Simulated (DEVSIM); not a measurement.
Structure: TiN/Ta2O5/n-Si capacitor, at 300 K.

| layer (left to right) | material | thickness (nm) | Nd (cm⁻³) |
|---|---|---|---|
| 1 | Ta2O5 | 3.30 | - |
| 2 | Si | 6300 | 8.4e15 |

Metal gate on the left, work function 4.7 eV. Fixed charge at the semiconductor interface 0 cm⁻² (in units of +e); no interface traps.

This is a model device: material constants are rounded textbook-type values typed into the input, and sizes, dopings and lifetimes were drawn at random. Values at 300 K.

```csv
parameter,Ta2O5,Si
gap (eV),4.4,1.124
affinity (eV),3.3,4.05
permittivity,24,11.7
Nc (cm⁻³),-,2.86e19
Nv (cm⁻³),-,3.1e19
```

DEVSIM, 1D Poisson equation in equilibrium, Boltzmann statistics, complete ionisation; no quantum confinement or tunnelling. Metal contacts follow the ideal Schottky-Mott rule: no Fermi-level pinning, no interface dipoles.

Task: Give the band bending (positive: bands bend down) and minority sheet density.

Result: 
```
Vg (V)  ψs (V)  minority carriers (cm⁻²)
------  ------  ------------------------
-0.5    -0.889                    1.7e12
-0.2    -0.633                     4.0e8
0.1     -0.335                     < 1e8
0.4     -0.039                     < 1e8
0.7      0.198                     < 1e8
```
